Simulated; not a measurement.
```
CELL_PARAMETERS angstrom
      3.12142     0.00000     0.00000
     -1.56071     2.70323     0.00000
      0.00000     0.00000    21.35000
ATOMIC_POSITIONS crystal
  Al 0.33333 0.66667 0.43782
  N  0.66667 0.33333 0.43608
  Al 0.66667 0.33333 0.56121
  N  0.00000 0.00000 0.56489
```

Methods: PBE+D3(BJ) (plane waves to 420 eV, PAW); PBE (plane waves to 420 eV, PAW); r2SCAN (plane waves to 500 eV, PAW); HSE06 (plane waves to 420 eV, PAW). Geometries and values that name no level are of the first. Scalar-relativistic, without spin–orbit coupling; PBE gaps are too small against experiment. Its k-point mesh 12×12×1, Fermi–Dirac width 0.01 eV. HSE06 ran on meshes of its own (9×9×1); its edges and gaps are taken over the mesh and over extra points off it, mostly where PBE has its edges. A dipole correction is on.

Q: Name the layers and their stacking, and give its binding and gap.

A: 2 layers of AlN-ML, started at parallel, shifted by (1/3,2/3) (facing Al atop N, held by symmetry; AlN-ML a predicted or substrate-bound sheet, here free).
| Quantity | Value |
|---|---|
| step of the vacuum level across the stack (top less bottom) | +0.92 eV |
| interaction energy of the frozen layers | -46.0 meV/Å² |
| interaction energy without the D3 term at this geometry | -15.8 meV/Å² |
| interaction energy at r2SCAN, without a dispersion term, at this geometry | -25.6 meV/Å² |
| r2SCAN gap over the mesh and listed points off it | 3.20 eV |
| spacing and interaction energy when relaxed at plain PBE (a flat surface, so the spacing is loose) | 2.8 Å and -15.9 meV/Å² |
| PBE gap over the mesh and listed points off it | 2.70 eV, indirect (lowest direct gap 3.34 eV) |
| valence and conduction edges under the vacuum level of the lower face | 4.90 and 2.20 eV |
| HSE06 gap at the same geometry | 3.81 eV |
